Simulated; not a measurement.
```
CELL_PARAMETERS angstrom
      3.00776     0.00000     0.00000
      0.00000     3.00776     0.00000
      0.00000     0.00000    38.39125
ATOMIC_POSITIONS crystal
  Mg 0.00000 0.00000 0.00041
  O  0.50000 0.50000 0.00053
  Mg 0.50000 0.50000 0.05594
  O  0.00000 0.00000 0.05593
  Mg 0.00000 0.00000 0.11134
  O  0.50000 0.50000 0.11134
  Mg 0.50000 0.50000 0.16674
  O  0.00000 0.00000 0.16674
  Mg 0.00000 0.00000 0.22215
  O  0.50000 0.50000 0.22215
  Mg 0.50000 0.50000 0.27755
  O  0.00000 0.00000 0.27755
  Mg 0.00000 0.00000 0.33295
  O  0.50000 0.50000 0.33296
  Mg 0.50000 0.50000 0.38848
  O  0.00000 0.00000 0.38836
  Ti 0.00000 0.00000 0.44778
  N  0.50000 0.50000 0.44488
  Ti 0.50000 0.50000 0.50098
  N  0.00000 0.00000 0.50110
  Ti 0.00000 0.00000 0.55595
  N  0.50000 0.50000 0.55641
  Ti 0.50000 0.50000 0.61169
  N  0.00000 0.00000 0.61139
  Ti 0.00000 0.00000 0.66663
  N  0.50000 0.50000 0.66694
  Ti 0.50000 0.50000 0.72226
  N  0.00000 0.00000 0.72195
  Ti 0.00000 0.00000 0.77720
  N  0.50000 0.50000 0.77750
  Ti 0.50000 0.50000 0.83294
  N  0.00000 0.00000 0.83247
  Ti 0.00000 0.00000 0.88791
  N  0.50000 0.50000 0.88779
  Ti 0.50000 0.50000 0.94111
  N  0.00000 0.00000 0.94401
```

The numbers are results of PBE (plane waves to 420 eV, PAW), not measurements. No spin–orbit coupling; the runs are not spin-polarised. Its k-point mesh 12×12×1, Fermi–Dirac width 0.05 eV.

**Question.** This cell holds two materials in layers. Name them, and give its band alignment.

**Answer.** A (001) superlattice of 8 layers of MgO and 10 of TiN (both in the rock salt type), in-plane lattice that of MgO; the cell holds Mg8O8Ti10N10. TiN is a metal, and barriers are from its Fermi level to the edges of the other layer.
```
Quantity                 Result
----------------------  -------
hole barrier (PBE)      3.37 eV
electron barrier (PBE)  1.10 eV
```
